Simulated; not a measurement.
# (Al,Ga)N: AlGa3N4

A 32-atom cell of (Al,Ga)N started in the zinc blende structure, site fractions Al 0.250, Ga 0.750, short-range order -0.06 in the first shell of the mixed sites (0 is random, a negative value favours unlike neighbours), space group Cm at the end.

The mixing enthalpy is taken against the end members in the zinc blende type (which need not be the stable form of AlN and GaN), relaxed in the same cell and mesh.

All values below come from PBE (plane waves to 420 eV, PAW). Spin–orbit coupling is left out; PBE gaps are too small against experiment. Its k-point mesh 3×3×3, Fermi–Dirac width 0.01 eV.

The volume per atom is 11.48 Å³, the Ga–N bonds is 1.968 Å on average, from 1.961 to 1.989 (48) and the Al–N bonds is 1.910 Å on average, from 1.904 to 1.922 (16). The mixing enthalpy per site of the mixed sublattice is 4 meV and the departure of the mean lattice parameter from Vegard's line comes out as under 0.15 %, inside the noise of the relaxations. The PBE gap over the mesh and listed points off it comes out as 2.09 eV.

```xyz
32
Lattice="-4.5111 4.5118 4.5110 4.5113 -4.5118 4.5113 4.5110 4.5118 -4.5111" Properties=species:S:1:pos:R:3 pbc="T T T"
Ga     4.4897     2.2563    -2.2622
Ga     4.5175    -0.0120     0.0065
Al     4.5323    -2.2560     2.2493
Al     2.2494     4.4981    -2.2616
Ga    -0.0089    -0.0023    -0.0062
Ga     2.2489     2.2563    -0.0213
Ga     2.2640    -0.0001     2.2609
Ga     4.5180     2.2542     2.2626
Ga     2.2627    -2.2576     4.5181
Ga    -0.0062     4.5095    -0.0089
Ga    -0.0072     2.2574     2.2624
Ga     2.2609     4.5117     2.2639
Ga     0.0080     0.0165     4.5191
Al     2.2492     2.2558     4.5323
Al    -2.2624     4.5253     2.2486
Ga    -2.2487     2.2574     4.5039
N      1.1208    -1.1325     3.3854
N      5.6673     1.0978     1.1563
N      1.1213     3.3887    -1.1880
N     -1.1592     1.0892     3.3519
N      1.1254     1.1280     1.1254
N      3.3854     3.3792     1.1207
N      3.3512     1.1665     3.4198
N     -3.3517     3.4184     3.3552
N     -1.1558     3.4184     1.1594
N      1.1254     5.6397     1.1253
N      1.1599     3.3488     3.4154
N      3.4198    -3.3453     3.3513
N      1.1584     1.1601     5.6695
N      3.3230     3.3887    -3.3898
N      3.3605     1.0874    -1.1506
N      3.4154    -1.1630     1.1599
```
